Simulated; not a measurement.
## By hand: reaction energy

Consider the reaction energy. Reaction: 4 TiS2 (CdI2 type) + 1/2 H2 (gas) → Ti4HS8 (P3m1). Negative: the products are lower in energy.

Ti4HS8 (P3m1), 13 atoms in the cell; this is a structure built by hand that this text hasn't matched to a measured one; metallic (partly filled levels) with PBE; spin state with PBE: run without spin. Conventional cell: a = b = 6.7652 Å, c = 5.6626 Å, α = β = 90.00°, γ = 120.00°.

TiS2 (CdI2 type, P-3m1), 3 atoms in the cell; metallic (partly filled levels) with PBE; spin state with PBE: run without spin. Conventional cell: a = b = 3.3591 Å, c = 5.5178 Å, α = β = 90.00°, γ = 120.00°.

Method: PAW, neutral cells at 0 K with nuclei at rest, on structures from PBE+D3(BJ). The program runs with its default PAW set. Other levels take these structures, unless marked own geometry. The lattices are those relaxed with PBE+D3(BJ), so at other levels the solids can be strained, which adds to the spread. A dispersion term (D3(BJ), or D4 for r2SCAN) was computed beside these levels and is taken off wherever the name lacks it.

Total energies of the cells in eV, at zero smearing width. They compare only within one column; the weights balance every element.

```
cell              atoms  weight           PBE  r2SCAN+D4 (own geometry)
----------------  -----  ------  ------------  ------------------------
Ti4HS8 (P3m1)        13      +2  -17246.12860              -17298.99122
TiS2 (CdI2 type)      3      −8   -4307.61174               -4320.83882
H2 (gas)              2      −1     -31.74439                 -31.89183
```

PBE: 2 × (-17246.12860) − 8 × (-4307.61174) − (-31.74439) = 0.381 eV; dividing by 2 gives 0.19 eV.

r2SCAN+D4 (own geometry): 2 × (-17298.99122) − 8 × (-4320.83882) − (-31.89183) = 0.620 eV; dividing by 2 gives 0.31 eV.

What follows from the PBE value: Per mole of the reaction as written, 0.191 eV × 96.485 = 18.4 kJ.
